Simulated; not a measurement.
The parent structure is TaC in the rock salt structure (space group Fm-3m, No. 225; a = 4.463 Å).

The other end (x = 1) is WC in the rock salt structure (space group Fm-3m, No. 225; a model cell, its experimental status unchecked): 10.40 Å³/atom, gap zero; this end may not be an ambient phase.

The values are results of an electronic-structure code, r2SCAN, PAW, cutoff 500 eV, no spin-orbit coupling, earlier PAW set, not measurements.

W replaces a fraction x of Ta; each row is one arrangement (x, atoms in the cell, starting space group or random), fully relaxed.

One change was made to it. Results:

The mixing energy comes out as -0.01 eV/atom (to 0.01 eV only: unlike meshes or grids) (against an end that may be hypothetical); the shortest interatomic distance shrinks by 0.037 Å to 2.194 Å.

**Question.** Which of these changes matches the shifts?
A. x(W) = 0.667, 6 atoms, I4/mmm
B. x(W) = 0.25, 8 atoms, Pmmm
C. x(W) = 0.333, 6 atoms, Immm

**Answer.** C, x(W) = 0.333, 6 atoms, Immm. For comparison, the shortest interatomic distance in the other runs: x(W) = 0.667, 6 atoms, I4/mmm gives 2.164 Å; x(W) = 0.25, 8 atoms, Pmmm gives 2.205 Å.

Each cell is one ordered arrangement of few atoms, which overstates ordering effects compared with a random alloy. No phonon test of stability was made. The final runs are not spin-polarised. An odd electron count without spin: TaC, TaW2C3 and Ta3WC4.
